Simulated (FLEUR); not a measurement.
Worked example: self-consistent single point of CdSe (F-43m, 2 atoms in the cell) in FLEUR.

Method of the run: PBE, all-electron FLAPW (FLEUR), scalar-relativistic valence with spin-orbit coupling in second variation (FLEUR).

```
CdSe
1.0
    0.00000     3.04202     3.04202
    3.04202     0.00000     3.04202
    3.04202     3.04202     0.00000
Cd Se
1 1
Direct
  0.00000   0.00000   0.00000
  0.75000   0.75000   0.75000
```

Reference input (self-consistent single point, DFT, PBE, all-electron FLAPW (FLEUR), scalar-relativistic valence): Kmax = 4 1/bohr; GmaxXC = 20 1/bohr; xcFunctional = pbe; jspins = 1; l_soc = F; mode = hist; fermiSmearingEnergy = 0.0001 Htr; mesh (inpgen div1-3) = 6 6 6; inpgen gamma flag = true; Gmax = 20 1/bohr; numbands = 0; maxIterBroyd = 15. This run's input differs from it in these lines:

```diff
@@ -15,2 +15,3 @@
 &kpt div1=6 div2=6 div3=6 gamma=t /
+&soc 0.0 0.0 /
 &end /
@@ -28,5 +29,5 @@
       <magnetism jspins="1"/>
-      <soc l_soc="F" theta="0.0" phi="0.0" spav="F"/>
+      <soc l_soc="T" theta="0.0" phi="0.0" spav="F"/>
       <expertModes spex="0" secvar="F"/>
-      <geometryOptimization l_f="T" forcealpha="1.0" forcemix="BFGS" epsdisp="0.00001" epsforce="0.00001"/>
+      <geometryOptimization l_f="F" forcealpha="1.0" forcemix="BFGS" epsdisp="0.00001" epsforce="0.00001"/>
       <ldaU l_linMix="F" mixParam="0.05" spinf="1.0"/>
```

The program printed (abridged):

```
 Iteration:     1   Distance:       6.22126840 me/bohr^3
 Iteration:     2   Distance:       5.61931684 me/bohr^3
 Iteration:     3   Distance:       3.19927781 me/bohr^3
 Iteration:     4   Distance:       1.22596524 me/bohr^3
 Iteration:     5   Distance:       0.93086032 me/bohr^3
   [... 17 lines left out ...]
 Iteration:    23   Distance:       0.00040223 me/bohr^3
 Iteration:    24   Distance:       0.00026519 me/bohr^3
 Iteration:    25   Distance:       0.00003982 me/bohr^3
 Iteration:    26   Distance:       0.00000194 me/bohr^3
 Run finished successfully
 Stop message:
   all done

[file out, last iteration]
             iter=     26
[...]
          total density-effective poten   -1.3123721494E+04
          total charge density-energy d   -2.4284485190E+02
 Updated energy parameters for spin:           1
[...]
 fermi energy and band-weighting factors:
   [... 11 lines left out ...]

[...]
FERMIE:
          first approx. to ef    (T=0)  :   0.151115 htr   (energy of the highest occ. eigenvalue)
          number of occ. states  (T=0)  :       2088
          first approx. to seigv (T=0)  : -74.590610 htr
          sum of weights of occ. states :  36.000000
          sum of semicore charge        :   0.000000 e
FERHIS:  Fermi-Energy by histogram:
          bandgap                     :   0.017818 htr
   [... lines left out ...]
          charge neutrality (T=0)     :   0.000000    (zero if the highest occ. eigenvalue is "entirely" occupied)
 Direct bandgap for spin            1 :    1.7818109916632324E-002  Htr
 ---->    free energy=                     -8026.3089455641 htr
   [... lines left out ...]
 TOTAL FORCE FOR ATOM TYPE=  2  X= -2.874   Y= -2.874   Z= -2.874
                       FX_TOT= 0.000000 FY_TOT= 0.000000 FZ_TOT= 0.000000
No new postions, force convergence required= 0.00001; max force distance= 0.00000
---->    distance of charge densities for spin  1                 it=   26:     0.000002 me/bohr**3
GENERALIZED ANDERSON MIXING: alpha=   0.05000 History-length=11
     ******* it= 26  is completed********
```

The run converged in 26 iterations. Against the reference run the gap on the mesh goes from 0.606 to 0.485 eV.

The starting cell comes from a database of computed structures (which also holds hypothetical and non-ambient phases and stackings), without a prior relaxation at this level. Its lattice was rescaled by a random factor within 2.5 % of one. Values depend on the basis (sphere radii, cutoffs, local orbitals), which need not be converged.

Cost on one core of a shared machine: roughly 4 min.
